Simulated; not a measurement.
Consider WSi$_{2}$ (space group I4/mmm, No. 139; a = 3.229 Å, c = 7.870 Å; relaxed with 0.1 eV smearing). Axes: x, y, z lie along a, b, c of the conventional cell.

(Cell as relaxed with PBE.)

Levels (PAW, earlier PAW set): PBE (420 eV, scalar-relativistic without spin-orbit coupling); r2SCAN (500 eV, no SOC).

Each level relaxes its own structure.

| base | PBE | r2SCAN |
|---|---|---|
| volume per atom | 13.68 Å³ | 13.42 Å³ |
| lattice parameter a | 3.229 Å | 3.212 Å |
| band gap | zero | zero |

The change: uniaxial stress, 3 GPa tension along x; all other stress components relax to zero.

| quantity | PBE | r2SCAN |
|---|---|---|
| strain response (xx, yy, zz) | (+0.82, −0.21, −0.11) % | ___ |
| shortest interatomic distance | 2.601 Å | ___ |

What does r2SCAN give?


- strain response (xx, yy, zz), r2SCAN: (+0.75, −0.18, −0.10) %
- shortest interatomic distance, r2SCAN: 2.575 Å

PBE's shortest interatomic distance lies 0.0255 Å above r2SCAN's (1.0 %). Neither level is exact; r2SCAN is the comparison here, not a measurement.

Stability under load was not tested beyond the relaxation. All final runs are without spin polarisation.
